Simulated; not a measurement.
Br on Mo(110)

Substrate model: Mo(110), 3x3 cell, 3 layers, lowest layer fixed; cell 9.4 x 8.1 Å at 55°; about 4 Å thick over the host's atoms, 9 atoms held. Calculation: PBE-D3(BJ) (plane waves to 420 eV, PAW). k mesh 4 x 4 x 1. The slab states were run without spin polarisation. No spin-orbit coupling. No Hubbard U. A thicker slab, a larger cell or a denser mesh can move such energies by a tenth of an eV or more. Electronic energies at 0 K: ends relaxed, saddle points by climbing-image NEB or a search from the band's top, no zero-point energy. The saddle order is not shown. The ends were relaxed from one prepared geometry each.

1. Br adatom hops by one surface period along a (3.1 Å): the path is no single step: it dips on the way, to +0.04 eV against the start (images of the band, not relaxed states; only the highest image climbs, so other tops are lower bounds), and its highest point lies 0.24 eV over the start, 0.24 eV over the lowest state before it and 0.24 eV over the lowest state after it; reaction energy between the relaxed ends 0.00 eV.
2. Br adatom hops by one surface period along b (2.7 Å): the path is no single step: it dips on the way, to +0.02 eV against the start (images of the band, not relaxed states; only the highest image climbs, so other tops are lower bounds), and its highest point lies 0.25 eV over the start, 0.25 eV over the lowest state before it and 0.25 eV over the lowest state after it; reaction energy between the relaxed ends 0.00 eV.

Sign convention: final minus initial. Adsorption energies are against the free molecule and the surface state that the step starts from.
